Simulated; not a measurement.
## AlAs with two functionals, tensor shear ε_xy = −1.81 %

Base system: AlAs in the zinc blende structure (space group F-43m, No. 216; a = 5.728 Å). Axes: x, y, z lie along the cube axes.

(Cell as relaxed with PBE.)

Levels (PAW): PBE (420 eV, scalar-relativistic without spin-orbit coupling); PBEsol (420 eV, scalar-relativistic without spin-orbit coupling).

Each level relaxes its own structure.

```
base                      PBE    PBEsol
-------------------  --------  --------
volume per atom      23.50 Å³  22.84 Å³
lattice parameter a   5.728 Å   5.675 Å
band gap              1.50 eV   1.34 eV
```

Now apply this change: a pure shear with ε_xy = ε_yx = -0.0181, atoms relaxed at fixed cell.

```tsv
quantity	PBE	PBEsol
shortest interatomic distance	2.468 Å	2.446 Å
band gap	1.28 eV	1.11 eV
stress (xx, yy, zz, yz, xz, xy; compression positive)	(0.04, 0.04, -0.02, 0.00, 0.00, 1.86) GPa	(0.04, 0.04, -0.03, 0.00, 0.00, 1.86) GPa
```

PBE's shortest interatomic distance lies 0.022 Å above PBEsol's (0.9 %); PBE's band gap lies 0.17 eV above PBEsol's. Neither level is exact; PBEsol is the comparison here, not a measurement.

The cells carry an imposed strain or load. Stability against distortions was not tested.
